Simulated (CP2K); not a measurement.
## One base run on Si2Ni (Fm-3m, 3 atoms in the cell) and variants with one or two settings moved

```yaml
crystal:
  lattice:
    - [3.80870, 0.00000, 0.00000]
    - [1.90435, 3.29843, 0.00000]
    - [1.90435, 1.09948, 3.10979]
  atoms:
    - { symbol: Si, position: [0.25000, 0.25000, 0.25000] }
    - { symbol: Si, position: [0.75000, 0.75000, 0.75000] }
    - { symbol: Ni, position: [0.00000, 0.00000, 0.00000] }
```

Base run A: CP2K 2026.2 with PBE, GPW, DZVP-MOLOPT-SR-GTH basis, GTH-PBE potentials (GTH_POTENTIALS), self-consistent single point.

Its settings: CUTOFF = 600 Ry; REL_CUTOFF = 50 Ry; SMEAR/METHOD = FERMI_DIRAC; ELECTRONIC_TEMPERATURE = 1160.45 K; KPOINTS/SCHEME = MACDONALD 7 7 7 0.07142857143 0.07142857143 0.07142857143; XC_FUNCTIONAL = PBE; Si/BASIS_SET = DZVP-MOLOPT-SR-GTH-q4; Si/POTENTIAL = GTH-PBE-q4; Ni/BASIS_SET = DZVP-MOLOPT-SR-GTH-q18; Ni/POTENTIAL = GTH-PBE-q18; METHOD = GPW; EPS_DEFAULT = 1e-11; NGRIDS = 5; SCF_GUESS = ATOMIC; EPS_SCF = 1e-07; MAX_SCF = 100; ADDED_MOS = 5; MIXING/METHOD = BROYDEN_MIXING; MIXING/ALPHA = 0.2; MIXING/NBUFFER = 12.

The starting cell comes from a database of computed structures (which also holds hypothetical and non-ambient phases and stackings), without a prior relaxation at this level. Spin polarisation is off. By symmetry every force in this cubic structure is zero, so the forces printed here are numerical errors (from the k-mesh and the real-space grid, for instance) and not a pull on the atoms. Values carry the incompleteness of an atom-centred basis. In the base run, with a pressure of about 6 GPa the cell is away from its equilibrium volume at this level.

ΔF is the free energy per atom less that of run A. A dash stands where there is no value to compare (another energy zero or no entropy term, no result, no spin, no clean gap, or a mesh too coarse for one). Absolute energies have different zeros for different potentials, functionals, Hubbard and dispersion terms and are not compared across them.

Run A gave: pressure (GPa) 5.52; largest force (eV/Å) 0.005.

Runs:
- B: CUTOFF: 600 Ry → 420 Ry
- C: XC_FUNCTIONAL: PBE → PBE:PBESOL; PAIR_POTENTIAL/TYPE: default → DFTD3(BJ); REFERENCE_FUNCTIONAL: default → PBEsol; R_CUTOFF: default → 15 angstrom; CALCULATE_C9_TERM: default → T [PBEsol-D3(BJ)+ATM]
- D: ADDED_MOS: 5 → 8
- E: EPS_SCF: 1e-07 → 1e-08
- F: SMEAR/METHOD: FERMI_DIRAC → MARZARI_VANDERBILT; ELECTRONIC_TEMPERATURE: 1160.45 K → default; SIGMA: default → 0.01 eV
- G: NGRIDS: 5 → 4
- H: EPS_DEFAULT: 1e-11 → 1e-14

What does run B change against A?

The free energy goes up by 1.8 meV/atom, the pressure goes from 5.52 to 5.67 GPa and the largest force goes from 0.005 to 0.010 eV/Å.

What does run C change against A?

The pressure goes from 5.52 to -2.17 GPa and the largest force moves little (0.005 to 0.007 eV/Å).

| run | ΔF (meV/atom) | pressure (GPa) | largest force (eV/Å) |
|---|---|---|---|
| A | 0.00 | 5.52 | 0.005 |
| B | 1.81 | 5.67 | 0.010 |
| C | – | -2.17 | 0.007 |
| D | 0.00 | 5.52 | 0.005 |
| E | 0.00 | 5.52 | 0.005 |
| F | 7.3 | 5.56 | 0.000 |
| G | 0.00 | 5.52 | 0.005 |
| H | 0.00 | 5.52 | 0.005 |
